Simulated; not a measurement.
The parent structure is Cu3N (space group Pm-3m, No. 221; a = 3.765 Å). Axes: x, y, z lie along the cube axes.

The values are results of PBEsol, no SOC, not measurements.

Base values:

The shortest interatomic distance comes out as 1.882 Å.

Now apply this change: tensile biaxial strain of 1.27 % in the plane normal to [001], as in epitaxy on a mismatched substrate; the out-of-plane cell vector and the atoms relax.

Q: Estimate the electron mass in the strained crystal, and the changes in shortest interatomic distance and energy relative to the base.

A: The electron mass amounts to 2.4 mₑ out of plane, 0.14 mₑ in plane (at M); the shortest interatomic distance decreases by 0.010 Å, from 1.882 Å to 1.872 Å; the energy grows by 4.0 meV/atom.

The levels and masses belong to the bands next to the band gap. Masses are band curvatures over ±0.01 Å⁻¹ around the edge. Stability against distortions was not tested. All final runs are without spin polarisation.
